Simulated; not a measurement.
Consider CuI in the wurtzite structure (space group P6_3mc, No. 186; a = 4.187 Å, c = 6.898 Å). Axes: x lies along a and z along c of the hexagonal cell.

The change: a pure shear with ε_yz = ε_zy = -0.0119, atoms relaxed at fixed cell.

Levels (PAW): PBEsol (420 eV, no spin-orbit coupling); r2SCAN (500 eV, without spin-orbit coupling); HSE06 (420 eV, no SOC).

At the geometry relaxed with PBEsol, these levels gave the following band gaps, in shuffled order: (a) 1.85 eV, (b) 2.80 eV, (c) 1.22 eV.

**Question.** Match each gap to its level.

**Answer.** (a) r2SCAN; (b) HSE06; (c) PBEsol.

Single points use the geometry relaxed with PBEsol. With I present, leaving out spin-orbit coupling can change the band edges. The cells carry an imposed strain or load. Whether these cells are dynamically stable was not tested. The final runs are not spin-polarised. This is not the structure that CuI has at room temperature and ambient pressure.
